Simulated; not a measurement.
Consider Rh in the fcc (Cu type) structure (space group Fm-3m, No. 225; a = 3.832 Å; relaxed with 0.1 eV smearing). Axes: x, y, z lie along the cube axes.

Method: PBE (PAW; 420 eV plane waves; no SOC).

Strains are applied to the cell and any free atomic positions relax; under biaxial strain the out-of-plane vector relaxes too.

One change was made to it. Results:

The energy grows by 0.9 meV/atom; the pressure (mean of the normal stresses, compression positive) goes from zero to -1.4 GPa.

Task: What was done to the base?
A) biaxial strain +1.00 %, plane normal [001], relaxed out of plane
B) biaxial strain +2.50 %, plane normal [001], relaxed out of plane
C) biaxial strain +0.50 %, plane normal [001], relaxed out of plane
D) biaxial strain +1.50 %, plane normal [001], relaxed out of plane
E) biaxial strain −2.50 %, plane normal [001], relaxed out of plane

Result: C, biaxial strain +0.50 %, plane normal [001], relaxed out of plane. For comparison, the energy relative to the base in the other runs: biaxial strain −2.50 %, plane normal [001], relaxed out of plane gives +26 meV/atom; biaxial strain +1.00 %, plane normal [001], relaxed out of plane gives +3.6 meV/atom; biaxial strain +2.50 %, plane normal [001], relaxed out of plane gives +21 meV/atom; biaxial strain +1.50 %, plane normal [001], relaxed out of plane gives +8.0 meV/atom.

Whether these cells are dynamically stable was not tested. All final runs are without spin polarisation. Rh lies near a magnetic instability that expansion can trigger; it was not tested.
